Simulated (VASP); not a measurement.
# Mg3Sb2: energy against strain

Mg3Sb2 (a-la2o3, P-3m1, 25.833 Å³/atom and stress up to 0.05 GPa in the relaxed cell, c along z) under a strain ε along c (axis z), the other axes held. PBEsol in VASP (plane waves, PAW), 480 eV, 8×8×4 Γ-centred mesh, Gaussian smearing 0.05 eV; ions are relaxed, or left where forces stay under 0.02 eV/Å, within the symmetry of each cell.

Here s stands for strain and y for E less E0.

| strain (%) | E less E0 (meV/atom) |
|---|---|
| -1.50 | 1.60 |
| -1.00 | 0.72 |
| -0.50 | 0.19 |
| 0.00 | 0.00 |
| 0.50 | 0.13 |
| 1.00 | 0.59 |
| 1.50 | 1.36 |
| 3.00 | ? |

Task: Fit y against s with a parabola, and predict the withheld value at s = 3.00.

Result: Least squares gives y = -0.003 - 0.0743·s + 0.6590·s². Residuals (row less fit): 0.009, -0.010, -0.009, 0.003, 0.005, 0.008, -0.008; standard error 0.010 (degrees of freedom: 4). Twice the quadratic coefficient over the volume, 2 × 0.6590 meV × 10⁴ × 0.1602 / 25.833 Å³, is the elastic constant C33 = 81.7 ± 0.6 GPa (± standard error of the fit, which holds the terms cut off). At the withheld row, y = -0.003 - 0.0743 × 3.0 + 0.6590 × 3.0² = 5.705 meV/atom. The calculation gives 5.48 meV/atom, 0.225 meV/atom below the prediction (4.1 % of the calculated value). The row lies outside the fitted rows, so this is an extrapolation. From the scatter of the fitted rows alone, a prediction at this place has a standard error of 0.040 meV/atom, so the miss is 5.6 times that.

A polynomial of degree 3 through the 12 other runs of the series gives 5.51 there, so most of the miss is curvature that the fit leaves out. Spin-orbit coupling is left out, which can shift these values for the heavy elements here. Rows are the converged runs of the series near zero and its far end, less any whose ions stayed unrelaxed beside relaxed ones; series whose fitted rows scatter by over a few per cent of the range, as at a crossing or softening among them, aren't shown in this form. Most that stay on the fit to the last digits aren't either.
